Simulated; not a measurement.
# O on the (111) surface of silicon (2x1 π-bonded chains, buckling started the other way; a constructed slab, bottom: 2 F on 2 bottom sites), one in a cell of 52 Å², started at the site 'hollow Si over Si at depth 4.2 Å'

Level of theory: PBE (plane waves to 420 eV, PAW).

Model: 37-atom slab, 12.3 Å thick at the start with caps and adatoms under the adsorbate (thin: gaps and levels are the slab's own), 3x3x1 mesh, Fermi-Dirac 0.01 eV, dipole correction, 20 atoms held, the rest relaxed; symmetry of the start imposed; spin-polarised, no spin-orbit, no U, no dispersion correction. The starting moment vanished. At the end it is bonded to Si. In PBE this state lies 1.31 eV over the lowest of the starts that converged ('over Si at depth 1.3 Å', where the adsorbate broke or entered a bond of the host).

```
Item                                                                                                                           Result
--------------------------------------------------------------------------------------  ---------------------------------------------
adsorption energy against ½ O2(g)                                                                                            -2.12 eV
change of the step from the bottom to the top vacuum level, against the clean slab                                            1.42 eV
energy released by relaxation                                                                                                 0.96 eV
height of the binding atom over the mean of the host atoms within 0.3 Å of the top one                                        1.430 Å
magnetic moment of the cell                                                                                                   0.00 μB
nearest host atoms of the binding atom                                                       Si at 1.58 Å, Si at 3.04 Å, Si at 3.04 Å
largest move of a host atom                                                                                                    0.15 Å
note                                                                                    the adsorbate left its starting site by 0.9 Å
```

A negative adsorption energy means that the adsorbate is more stable on the surface than in its reference.
